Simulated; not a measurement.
# Pulling apart rock-salt PbS on a (110) plane

A periodic column of 12 atoms of rock-salt PbS on a (110) plane, 12.7 Å high with a cross-section of 25.53 Å², is opened rigidly by δ between two planes (PbS and PbS) that lie 2.12 Å apart in the crystal; no atom relaxes. E is the energy per area over the closed crystal. It reaches 1.04 J/m² at δ = 3.5 Å and 1.070 J/m² at 7 Å, which is taken as W, the work of separation into unrelaxed faces. Rose's binding relation, made for metals, has E = W·[1 - (1 + t)·exp(-t)] with t = δ/λ, so each row gives a t, and t should be a line through zero in δ. At large t a small error in W moves t much: 1 % in W is about 0.05 at t = 3. Computed with PBE (plane waves to 420 eV, PAW). All rows share a 7×5×3 k mesh and Fermi-Dirac smearing of 0.05 eV (energies taken to zero smearing), without spin polarisation or spin-orbit coupling.

| δ (Å) | t | E (J/m²) |
|---|---|---|
| 0.30 | 0.49 | 0.092 |
| 0.45 | 0.74 | 0.181 |
| 0.60 | 0.99 | 0.280 |
| 0.80 | 1.33 | 0.412 |
| 1.00 | 1.68 | 0.535 |
| 1.70 | ? | ? |

Using a straight line, estimate the missing t at δ = 1.70 from the other rows, showing the fit.

With u = δ - 0.63, the rows have u = -0.33000, -0.18000, -0.03000, 0.17000, 0.37000. Means: u 0, t 1.046. About the means, the sum of products is 0.52310 and the sum of squares of u is 0.30800; the slope is their ratio. Least squares gives t = 1.046 + 1.698·u. Residuals (row less fit): 0.004, 0.000, -0.005, -0.005, 0.006; standard error 0.006 (degrees of freedom: 3). The slope gives λ = 0.59 Å, and the line's value at δ = 0 is -0.02, where the relation has zero. The relation's largest opening stress is W/(e·λ) = 1.070/(2.718 × 0.59) × 10 = 7 GPa; the steepest step between computed openings has 7 GPa. At the withheld row, u = 1.07000, so t = 1.046 + 1.698 × 1.07000 = 2.863. The calculation gives 2.86, which the fit meets to the printed digits. The row lies outside the fitted rows, so this is an extrapolation.

 Openings of 0.15, 1.3, 2.2 and 2.8 Å were run too and aren't shown. Only series are tabulated where E rises all the way to W of 0.6 J/m² or more and the shown t lie near a line through zero, so the table doesn't show how often the relation holds.

In energy, the predicted t means E = 1.070 × [1 - (1 + 2.86)·exp(-2.86)] = 0.83 J/m², against 0.83 J/m² from the run.

Each row is one calculation, so residuals can be the form's limits or numerical noise.
